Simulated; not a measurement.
```
CELL_PARAMETERS angstrom
      0.04724     3.30333     3.30333
      3.30333     0.04724     3.30333
      3.35057     3.35057     0.00000
ATOMIC_POSITIONS crystal
  Sr 0.00000 0.00000 0.00000
  Te 0.50000 0.50000 0.50000
```

No spin polarisation.

Computed with Kohn–Sham DFT with the PBEsol functional, run with PAW and 420 eV plane waves, spin-orbit coupling left out. k-mesh 9×9×9 (Γ-centred); smearing 0.05 eV (Fermi–Dirac).

Q: Predict the electron mass and pressure.

A: The electron mass is 1.3 mₑ along k, 0.24 mₑ across (at X) and the pressure (mean of the normal stresses, compression positive) is 0.0 kbar.

With Te present, leaving out spin-orbit coupling can change the band edges. The levels and masses belong to the bands next to the band gap. The cells carry an imposed strain or load. Masses are band curvatures over ±0.01 Å⁻¹ around the edge. Along k means along the line from Γ to the band edge. Whether these cells are dynamically stable was not tested. The cell was made from SrTe in the rock salt structure (space group Fm-3m, No. 225) by this change: tensor shear ε_xy = +1.43 %.
